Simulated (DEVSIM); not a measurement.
Device: TiN/SiO2/p-Si capacitor, at 250 K.

```csv
layer (left to right),material,thickness (nm),Na (cm⁻³)
1,SiO2,25.0,-
2,Si,6900,6.9e15
```

Metal gate on the left, work function 4.7 eV. Fixed charge at the semiconductor interface -7.2e11 cm⁻² (in units of +e); no interface traps.

Constants are typed, rounded textbook-type inputs, not results; the design itself was drawn at random and stands for no fabricated device. Values at 300 K; Nc and Nv go as T^1.5, mobilities as T to minus their exponent, the gap by Varshni's rule with the affinity fixed.

```tsv
parameter	SiO2	Si
gap (eV)	9	1.124
affinity (eV)	0.9	4.05
permittivity	3.9	11.7
Nc (cm⁻³)	-	2.86e19
Nv (cm⁻³)	-	3.1e19
Varshni α (eV/K)	-	0.000473
Varshni β (K)	-	636
```

DEVSIM, 1D Poisson equation in equilibrium, Boltzmann statistics, complete ionisation; no quantum confinement or tunnelling. Metal contacts follow the ideal Schottky-Mott rule: no Fermi-level pinning, no interface dipoles.

Tabulate band edges, carrier densities and field at 3.2 V on the gate.

Energies count from the Fermi level of the right contact; mesh points crowd at the junctions.

```csv
x (μm),Ec (eV),Ev (eV),n (cm⁻³),p (cm⁻³),field (V/cm)
0.000,0.600,-8.400,< 1e2,< 1e2,1000000
0.001656,0.770,-8.230,< 1e2,< 1e2,1000000
0.005659,1.182,-7.818,< 1e2,< 1e2,1000000
0.01409,2.050,-6.950,< 1e2,< 1e2,1000000
0.02225,2.889,-6.111,< 1e2,< 1e2,1000000
0.02457,3.129,-5.871,< 1e2,< 1e2,1000000
0.02590,0.040,-1.097,3.5e18,< 1e2,160000
0.03083,0.087,-1.049,3.8e17,< 1e2,66000
0.04190,0.143,-0.993,2.9e16,< 1e2,43000
0.06894,0.252,-0.885,1.8e14,< 1e2,38000
0.1364,0.486,-0.650,3.5e9,1800000,31000
0.4184,0.945,-0.191,< 1e2,3.3e15,3100
1.009,0.961,-0.175,< 1e2,6.9e15,≈ 0
2.484,0.961,-0.175,< 1e2,6.9e15,≈ 0
5.544,0.961,-0.175,< 1e2,6.9e15,≈ 0
6.373,0.961,-0.175,< 1e2,6.9e15,≈ 0
6.704,0.961,-0.175,< 1e2,6.9e15,≈ 0
6.840,0.961,-0.175,< 1e2,6.9e15,≈ 0
6.901,0.961,-0.175,< 1e2,6.9e15,≈ 0
6.916,0.961,-0.175,< 1e2,6.9e15,≈ 0
6.922,0.961,-0.175,< 1e2,6.9e15,≈ 0
6.925,0.961,-0.175,< 1e2,6.9e15,≈ 0
```
